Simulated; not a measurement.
System: CuF2 (P2₁/c, No. 14). Method: PBE (plane waves, PAW).

Run with plane-wave cutoff 500 eV, spin-polarised start, scalar-relativistic PAW data made under PBE.

Computed at the level's own relaxed cell.

**Question.** Estimate the equilibrium volume per atom that the calculation returns.

**Answer.** 
- equilibrium volume per atom = 12.20 Å³/atom

Note: the magnetic order was assumed, not searched for or taken from measurement; the volume lies 5 % above that of the published cell.

The result took about 30 core-minutes (a rough figure).
